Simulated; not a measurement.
# Competing hops of S vacancy in monolayer 1H WS2, neutral cell

System: S vacancy in monolayer 1H WS2 (neutral cell). Level of theory: PBE, PAW (plane waves to 420 eV).

Settings: 48 host sites, the relaxed PBE lattice, the Γ point alone, smearing 0.01 eV, spin-restricted, no image-charge correction. No zero-point or tunnelling terms. Spin-orbit coupling is left out. The charge state is imposed; whether it is stable for some Fermi level was not computed. Forms of the defect that were not tried may lie lower.

Barriers: single points on a 2×2×1 k-point mesh through Γ at the bands' geometries (they differ from the bands' own by up to 0.08 eV, and are uncertain by about as much).

```
Route                                                   Start site over the lowest site run (eV)  Hop (Å)  Forward barrier (eV)  Backward barrier (eV)                         Neighbours at the start                      Neighbours at the saddle                        Saddle order  Forward, on the band's own sampling (eV)
------------------------------------------------------  ----------------------------------------  -------  --------------------  ---------------------  ----------------------------------------------  --------------------------------------------  ----------------------------------  ----------------------------------------
one S atom jumps into the vacancy from a nearby S site                                      0.00     3.01                  2.79                   2.79  2 S at 3.10; W at 2.40, W at 2.42, W at 2.44 Å  S at 2.63; W at 2.27, W at 2.76, W at 2.79 Å  not checked, on a symmetry element                                      2.87
```

Paths come from nudged elastic bands with a climbing image.  A band can be held on a symmetry element, so unchecked saddle points there may be too high. A further band (one S atom jumps into the vacancy from a nearby S site, 3.35 Å) gave 3.79 eV forward on its own sampling, 3.79 eV above the lowest site run, but letting the spins polarise lowers the energy on this route by 0.29 eV, so the spin-restricted barrier is not taken as a result.
